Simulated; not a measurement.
```
MoSc4SSe
1.0
    3.21714     0.00000     0.00000
   -1.60857     2.78612     0.00000
    0.00000     0.00000    31.80000
S Mo Se Sc
1 1 1 4
Cartesian
  1.60857   0.92871   9.07748
  0.00000   1.85741  10.60680
  1.60857   0.92871  12.34579
  1.60857   0.92871  15.08027
  0.00000   0.00000  17.62285
  1.60857   0.92871  20.20587
  0.00000   0.00000  22.74095
```

These are PBE+D3(BJ) (plane waves to 420 eV, PAW) values and carry that method's errors. Spin–orbit coupling is left out; the runs are not spin-polarised. Its k-point mesh 15×15×1, Fermi–Dirac width 0.05 eV. A dipole correction is on.

Q: Name the layers and their stacking, and give its binding and band alignment.

A: Sc-slab (1×1) on MoSSe (1×1), started at parallel, shifted by (1/3,2/3) (MoSSe trigonal-prismatic (1H); facing Sc atop Se, held by symmetry; layers strained to one cell); the local minimum reached from a spacing of 2.9 Å, and another start can end elsewhere.
- step of the vacuum level across the stack (top less bottom): -1.39 eV
- in-plane strain of Sc-slab against the same thin slab relaxed alone: -0.6 %
- interaction energy of the frozen layers: -100.1 meV/Å²
- interaction energy without the D3 term at this geometry: -54.4 meV/Å²
- work functions of the lower and upper faces: 5.01 and 3.62 eV
- estimate of the barrier from a rigid shift of the sheet's edges: withheld, since binding this strong or this close can mix the sheet's bands with the metal's
- work function of the free Sc-slab face: 3.62 eV
- electron barrier by the Schottky–Mott rule, from the layers frozen as in the stack: 0.06 eV
